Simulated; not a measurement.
## FeNi, magnetic orders

Take FeNi (space group P4/mmm, No. 123; a = 2.467 Å, c = 3.534 Å; ferromagnetic) as the base.

Each order is relaxed in cell and atoms; arrows give the starting signs on the magnetic atoms.

Level of theory: plane-wave PAW DFT at the PBEsol level (unnamed code 420 eV), spin-orbit coupling left out.

Notes on the quantities. energy relative to the base: σ→0; to 0.01 eV only: unlike meshes or grids; space group: of the atoms, moments ignored.

| change | volume per atom | energy relative to the base | space group |
|---|---|---|---|
| base | 10.76 Å³ | 0.00 eV/atom | P4/mmm (No. 123) |
| ↑↓↑↑ start, q = (0, 1/2, 0), 4 atoms | 10.63 Å³ | +0.08 eV/atom | Pmmm (No. 47) |
| non-magnetic | [?] | [?] | P4/mmm (No. 123) |
| ↑↓↑↓ start, q = (0, 1/2, 0), 4 atoms | 10.63 Å³ | +0.08 eV/atom | Pmmm (No. 47) |

### Question
Complete the table.

### Answer

- non-magnetic, volume per atom: 10.11 Å³
- non-magnetic, energy relative to the base: +0.22 eV/atom

The magnetic state is the one reached from the starting moments; the real material's order can differ, and small cells can't hold many antiferromagnetic ones. No phonon test of stability was made. Spin-polarised in the final run: ↑↓↑↑ start, q = (0, 1/2, 0), 4 atoms, base and ↑↓↑↓ start, q = (0, 1/2, 0), 4 atoms; the other runs are not.
